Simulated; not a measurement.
```
Li
1.0
    3.05649     0.00000     0.00000
   -1.52824     2.64700     0.00000
    0.00000     0.00000    19.97963
Li
8
Cartesian
  0.00000   0.00000   0.00099
  0.00000   1.76466   2.49913
  0.00000   3.52933   4.99595
  0.00000   0.00000   7.49272
  0.00000   1.76466   9.98945
  0.00000   3.52933  12.48622
  0.00000   0.00000  14.98304
  0.00000   1.76466  17.48118
```

Calculation: PBE (plane waves to 420 eV, PAW). Spin–orbit coupling is left out. Its k-point mesh 27×27×6, Fermi–Dirac width 0.1 eV.

Question: This stack holds a planar fault. Which, and at what energy?

Answer: 1 × intrinsic fault in 3C of Li (in a parent form that need not be the stable one), layers hcccccch; about 0 mJ/m² each.
